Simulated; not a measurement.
The parent structure is AlAs in the zinc blende structure (space group F-43m, No. 216; a = 5.6747 Å).

The other end (x = 1) is GaAs in the zinc blende structure (space group F-43m, No. 216): 22.65 Å³/atom, gap 0.42 eV.

Level of theory: plane-wave PAW DFT at the PBEsol level (unnamed code 420 eV), no spin-orbit coupling.

For the base:

```
Item                                Result
---------------------  -------------------
Valence-band top at Γ  0.00, 0.00, 0.00 eV
Volume per atom                   22.84 Å³
```

The change: a fraction x = 0.75 of the Al sites is given to Ga, ordered in a cell of 8 atoms (starting symmetry Amm2) and fully relaxed.

Tabulated Pauling electronegativity and covalent radius: Al 1.61, 1.21 Å; Ga 1.81, 1.22 Å.

Starting cell:

```
CELL_PARAMETERS angstrom
      0.00000    -2.83144    -2.83144
     -5.66288     2.83144    -2.83144
      5.66288     2.83144    -2.83144
ATOMIC_POSITIONS crystal
  As 0.50000 0.62500 0.37500
  As 0.00000 0.62500 0.87500
  As 0.00000 0.12500 0.37500
  As 0.50000 0.12500 0.87500
  Al 0.00000 0.00000 0.00000
  Ga 0.50000 0.00000 0.50000
  Ga 0.50000 0.50000 0.00000
  Ga 0.00000 0.50000 0.50000
```

Problem. Estimate the effect on the valence-band top at Γ, gap character, volume per atom and mean first-shell distances.

Solution. The valence-band top at Γ (three highest levels, from the VBM) becomes 0.00, -0.01, -0.01 eV (base: 0.00, 0.00, 0.00 eV); the gap character (in this cell's own zone, which can be folded) is direct at Γ; the volume per atom falls by 0.13 Å³ to 22.71 Å³; the mean first-shell distances amounts to Al–As 2.452 Å (end compound 2.457 Å), Ga–As 2.453 Å (end compound 2.450 Å).

Each cell is one ordered arrangement of few atoms, which overstates ordering effects compared with a random alloy. Stability against distortions was not tested. Labels are those of the standard path for the cell's own space group.
